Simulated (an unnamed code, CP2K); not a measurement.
An unnamed-code input for a self-consistent single point of NaSn2Pd3 (P1, 6 atoms in the cell) (DFT, PBEsol, plane waves, PAW files made with PBE):

Unnamed-code input:
```yaml
# NaSn2Pd3
crystal:
  lattice:
    - [5.888264, 0.000000, 0.000000]
    - [-2.944132, 5.099386, 0.000000]
    - [0.000000, 0.000000, 4.348968]
  atoms:
    - { symbol: Na, position_ang: [0.003874, -0.028485, 0.860991] }
    - { symbol: Sn, position_ang: [2.913489, 1.776830, 2.189040] }
    - { symbol: Sn, position_ang: [0.001231, 3.402300, 2.159132] }
    - { symbol: Pd, position_ang: [-1.520986, 2.561983, 4.282364] }
    - { symbol: Pd, position_ang: [2.984820, -0.018817, 4.340396] }
    - { symbol: Pd, position_ang: [1.505835, 2.504961, 4.303230] }
basis:
  ecutwfc: 420.0
kpoints:
  mp_grid: { grid: [5, 5, 5] }
hamiltonian:
  xc: pbesol
  pseudopotentials: { paw: { folder: ./paw }, kind: paw }
scf:
  occupations: { method: gaussian, width: 0.05 }
output:
  forces: true
  eigenvalues: true
  stress: true
```

Question: Translate this input to CP2K.

Answer: This is the input that was run; spellings and numerical settings could be chosen otherwise.

```
&GLOBAL
  PROJECT scf
  RUN_TYPE ENERGY_FORCE
  PRINT_LEVEL MEDIUM
&END GLOBAL
&FORCE_EVAL
  METHOD Quickstep
  STRESS_TENSOR ANALYTICAL
  &DFT
    BASIS_SET_FILE_NAME BASIS_MOLOPT
    POTENTIAL_FILE_NAME GTH_POTENTIALS
    &QS
      METHOD GPW
      EPS_DEFAULT 1E-10
    &END QS
    &MGRID
      CUTOFF 950
      REL_CUTOFF 50
      NGRIDS 5
    &END MGRID
    &SCF
      SCF_GUESS ATOMIC
      EPS_SCF 1E-7
      MAX_SCF 100
      ADDED_MOS 12
      &DIAGONALIZATION
        ALGORITHM STANDARD
      &END DIAGONALIZATION
      &MIXING
        METHOD BROYDEN_MIXING
        ALPHA 0.2
        NBUFFER 12
        BETA 1.5
      &END MIXING
      &SMEAR ON
        METHOD GAUSSIAN
        SIGMA [eV] 0.05
      &END SMEAR
    &END SCF
    &KPOINTS
      SCHEME MONKHORST-PACK 5 5 5
    &END KPOINTS
    &XC
      &XC_FUNCTIONAL
        &PBE
          PARAMETRIZATION PBESOL
        &END PBE
      &END XC_FUNCTIONAL
    &END XC
    &PRINT
      &MO
        EIGENVALUES T
        OCCUPATION_NUMBERS T
        NDIGITS 8
        FILENAME mo
        &EACH
          QS_SCF 0
        &END EACH
        ADD_LAST NUMERIC
      &END MO
      &MULLIKEN ON
      &END MULLIKEN
    &END PRINT
  &END DFT
  &SUBSYS
    &CELL
      A 5.88826400 0.00000000 0.00000000
      B -2.94413200 5.09938600 0.00000000
      C 0.00000000 0.00000000 4.34896800
      PERIODIC XYZ
    &END CELL
    &COORD
      SCALED
      Na      -0.00213500    -0.00558600     0.19797600
      Sn       0.66901600     0.34844000     0.50334700
      Sn       0.33380800     0.66719800     0.49647000
      Pd      -0.00710300     0.50241000     0.98468500
      Pd       0.50506500    -0.00369000     0.99802900
      Pd       0.50134900     0.49122800     0.98948300
    &END COORD
    &KIND Na
      BASIS_SET DZVP-MOLOPT-SR-GTH
      POTENTIAL GTH-PBE-q9
    &END KIND
    &KIND Sn
      BASIS_SET DZVP-MOLOPT-SR-GTH
      POTENTIAL GTH-PBE-q4
    &END KIND
    &KIND Pd
      BASIS_SET DZVP-MOLOPT-SR-GTH
      POTENTIAL GTH-PBE-q18
    &END KIND
  &END SUBSYS
  &PRINT
    &FORCES ON
    &END FORCES
    &STRESS_TENSOR ON
    &END STRESS_TENSOR
  &END PRINT
&END FORCE_EVAL
```

Basis, cutoffs, solver keys and any potentials are the target program's own. This input uses DFT PBEsol, GPW, DZVP-MOLOPT-SR-GTH basis, GTH-PBE potentials (GTH_POTENTIALS).

The starting cell comes from a database of computed structures (which also holds hypothetical and non-ambient phases and stackings), without a prior relaxation at this level. Its lattice was rescaled by a random factor within 2.5 % of one. For this run, on top of that: atoms moved at random.
